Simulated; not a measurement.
Take MgO in the rock salt structure (space group Fm-3m, No. 225; a = 4.2141 Å) as the base.

Calculations: Kohn–Sham DFT with the PBEsol functional, run with PAW and 420 eV plane waves, no SOC.

For the base:

Gap between the host's bands: 4.62 eV

It is then changed as follows: hole doping at 5.0×10^21 cm⁻³ (0.0935 per cell), with a uniform compensating background at fixed cell and a 300 K Fermi–Dirac width.

**Question.** Predict the new gap between the host's bands.

**Answer.** The gap between the host's bands increases by 0.17 eV to 4.79 eV.

**Question.** What happens to the Fermi level from band edge?

**Answer.** The Fermi level relative to the doped band's edge (positive inside the band; to 0.05 eV) is +0.20 eV.

Charged cell with a jellium background: band edges are those of the host's band count, energies are not comparable with the neutral cell, and many-body gap narrowing is missing. Whether these cells are dynamically stable was not tested. The base started in Pnma and relaxed to Fm-3m at this level.
